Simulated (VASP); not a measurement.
Si: stress against strain

Si (diamond, Fd-3m, 20.441 Å³/atom at rest, cube axes along x, y and z) under an equal strain ε along x and y, with z held. PBE in VASP (plane waves, PAW), 480 eV, 10×10×10 Γ-centred mesh, Gaussian smearing 0.05 eV; ions are relaxed within the symmetry of each cell. Stress is positive for a compressed cell.

Here s stands for strain and y for stress xx.

| strain (%) | stress xx (GPa) |
|---|---|
| -3.00 | ? |
| -1.50 | 3.37 |
| -1.00 | 2.20 |
| -0.50 | 1.08 |
| 0.00 | 0.01 |
| 0.50 | -1.02 |
| 1.00 | -2.01 |
| 1.50 | -2.95 |

Fit y against s with a straight line, and predict the withheld value at s = -3.00.

Means: s 0, y 0.097. About the means, the sum of products is -14.740 and the sum of squares of s is 7.0000; the slope is their ratio. Least squares gives y = 0.097 - 2.1057·s. Residuals (row less fit): 0.114, -0.003, -0.070, -0.087, -0.064, -0.001, 0.112; standard error 0.092 (degrees of freedom: 5). The slope gives the elastic constants C11 + C12 = 211 ± 3 GPa. At the withheld row, y = 0.097 - 2.1057 × (-3.0) = 6.414 GPa. The calculation gives 7.18 GPa, 0.766 GPa above the prediction (7.6 % of the range of y in the table). The row lies outside the fitted rows, so this is an extrapolation. From the scatter of the fitted rows alone, a prediction at this place has a standard error of 0.143 GPa, so the miss is 5.4 times that.

One order more, fitted to all 13 runs of the series, follows each within 0.02, so the miss is the next term of a smooth law. Rows are the converged runs of the series near zero and its far end; series whose fitted rows scatter by over a few per cent of the range, as at a crossing or softening among them, aren't shown in this form. Most that stay on the fit to the last digits aren't either.
